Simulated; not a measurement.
# Ru on the (0001) surface of 4H silicon carbide (H on every top atom; a constructed slab, bottom: 1 H on 1 bottom sites), one in a cell of 33 Å², started at the site 'bridge H-H (span 3.1 Å)'

These are PBE (plane waves to 420 eV, PAW) values and carry that method's errors.

Set-up: 41 atoms, 10.8 Å thick at the start with caps and adatoms under the adsorbate (thin: gaps and levels are the slab's own); mesh 4x4x1; 0.01 eV smearing; dipole correction on; 20 atoms held, the rest relaxed; held to the start's symmetry, so lower structures may exist; spin-polarised, ending with about 2.0 μB a cell; orders that need a larger cell were not tried, no spin-orbit, no U, no dispersion correction. At the end it is bonded to 3 H + 3 Si. In PBE it is, or lies within 0.03 eV of, the lowest of the starts that converged.

The adsorption energy against an atom of hcp Ru is 3.91 eV and the change of the step from the bottom to the top vacuum level, against the clean slab is -0.70 eV. The energy released by relaxation is 1.43 eV and the height of the binding atom over the mean of the host atoms within 0.3 Å of the top one is 0.313 Å. The magnetic moment of the cell comes out as 2.00 μB, the nearest host atoms of the binding atom is H at 1.77 Å, H at 1.77 Å, H at 1.77 Å and the largest move of a host atom is 0.23 Å. The note is the adsorbate left its starting site by 0.9 Å and the cost is about 21 core-minutes (a rough figure).

A negative adsorption energy means that the adsorbate is more stable on the surface than in its reference.
